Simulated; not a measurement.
cubic perovskite KTaO3, (001) cell, strained to BaHfO3 (untilted and non-polar, as the cell's symmetry holds it, where a distortion can lie lower; held in plane at the lattice of BaHfO3): strain +4.52 and +4.52 % in plane, -1.45 % along the normal after relaxing.

```xyz
5
Lattice="4.2063 0.0000 0.0000 0.0000 4.2063 0.0000 0.0000 0.0000 3.9661" Properties=species:S:1:pos:R:3 pbc="T T T"
K      0.0000     0.0000     0.0000
O      2.1032     2.1032     0.0000
Ta     2.1032     2.1032     1.9830
O      2.1032     0.0000     1.9830
O      0.0000     2.1032     1.9830
```

Methods: PBE (plane waves to 420 eV, PAW); r2SCAN (plane waves to 500 eV, PAW); HSE06 (plane waves to 420 eV, PAW). Geometries and values that name no level are of the first. No spin–orbit coupling; the runs are not spin-polarised; PBE gaps are too small against experiment. Its k-point mesh 7×7×8, Fermi–Dirac width 0.01 eV. HSE06 ran on meshes of its own (5×5×5); its edges and gaps are taken over the mesh and over extra points off it, mostly where PBE has its edges.

All levels ran on one geometry.

```
level    mesh  gap (eV)  valence edge over the mean potential (eV)  conduction edge (eV)
------  -----  --------  -----------------------------------------  --------------------
PBE     7×7×8      1.87                                       3.20                  5.07
r2SCAN  7×7×8      2.23                                       2.82                  5.05
HSE06   5×5×5       [?]                                        [?]                   [?]
```

### Question
Fill in the missing entries.

### Answer

- HSE06, gap (eV): 3.11
- HSE06, valence edge over the mean potential (eV): 2.14
- HSE06, conduction edge (eV): 5.25
